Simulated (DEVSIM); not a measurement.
Structure: TiN/SiO2/n-Si capacitor, at 400 K.

```csv
layer (left to right),material,thickness (nm),Nd (cm⁻³)
1,SiO2,49.0,-
2,Si,3500,2.7e16
```

Metal gate on the left, work function 4.7 eV. Fixed charge at the semiconductor interface -3.4e10 cm⁻² (in units of +e); no interface traps.

Constants are typed, rounded textbook-type inputs, not results; the design itself was drawn at random and stands for no fabricated device. Values at 300 K; Nc and Nv go as T^1.5, mobilities as T to minus their exponent, the gap by Varshni's rule with the affinity fixed.

```
parameter         SiO2        Si
----------------  ----  --------
gap (eV)             9     1.124
affinity (eV)      0.9      4.05
permittivity       3.9      11.7
Nc (cm⁻³)            -   2.86e19
Nv (cm⁻³)            -    3.1e19
Varshni α (eV/K)     -  0.000473
Varshni β (K)        -       636
```

Simulated with DEVSIM: 1D Poisson equation in equilibrium, Boltzmann statistics, complete ionisation; no quantum confinement or tunnelling. Metal contacts follow the ideal Schottky-Mott rule: no Fermi-level pinning, no interface dipoles.

### Question
Tabulate band edges, carrier densities and field at 3.2 V on the gate.

### Answer
Energies count from the Fermi level of the right contact; mesh points crowd at the junctions.

| x (μm) | Ec (eV) | Ev (eV) | n (cm⁻³) | p (cm⁻³) | field (V/cm) |
|---|---|---|---|---|---|
| 0.000 | 0.600 | -8.400 | < 1e2 | < 1e2 | 540000 |
| 0.001695 | 0.691 | -8.309 | < 1e2 | < 1e2 | 540000 |
| 0.005747 | 0.910 | -8.090 | < 1e2 | < 1e2 | 540000 |
| 0.01543 | 1.432 | -7.568 | < 1e2 | < 1e2 | 540000 |
| 0.03798 | 2.648 | -6.352 | < 1e2 | < 1e2 | 540000 |
| 0.04510 | 3.032 | -5.968 | < 1e2 | < 1e2 | 540000 |
| 0.04808 | 3.193 | -5.807 | < 1e2 | < 1e2 | 540000 |
| 0.04997 | 0.108 | -0.989 | 1.9e18 | 1.7e7 | 140000 |
| 0.05317 | 0.141 | -0.955 | 7.3e17 | 4.4e7 | 81000 |
| 0.06115 | 0.184 | -0.912 | 2.1e17 | 1.5e8 | 37000 |
| 0.08106 | 0.226 | -0.870 | 6.3e16 | 5.2e8 | 12000 |
| 0.1642 | 0.254 | -0.843 | 2.8e16 | 1.1e9 | 490 |
| 0.3383 | 0.255 | -0.841 | 2.7e16 | 1.2e9 | ≈ 0 |
| 0.7728 | 0.255 | -0.841 | 2.7e16 | 1.2e9 | ≈ 0 |
| 2.259 | 0.255 | -0.841 | 2.7e16 | 1.2e9 | ≈ 0 |
| 3.033 | 0.255 | -0.841 | 2.7e16 | 1.2e9 | ≈ 0 |
| 3.343 | 0.255 | -0.841 | 2.7e16 | 1.2e9 | ≈ 0 |
| 3.467 | 0.255 | -0.841 | 2.7e16 | 1.2e9 | ≈ 0 |
| 3.526 | 0.255 | -0.841 | 2.7e16 | 1.2e9 | ≈ 0 |
| 3.541 | 0.255 | -0.841 | 2.7e16 | 1.2e9 | ≈ 0 |
| 3.546 | 0.255 | -0.841 | 2.7e16 | 1.2e9 | ≈ 0 |
| 3.549 | 0.255 | -0.841 | 2.7e16 | 1.2e9 | ≈ 0 |
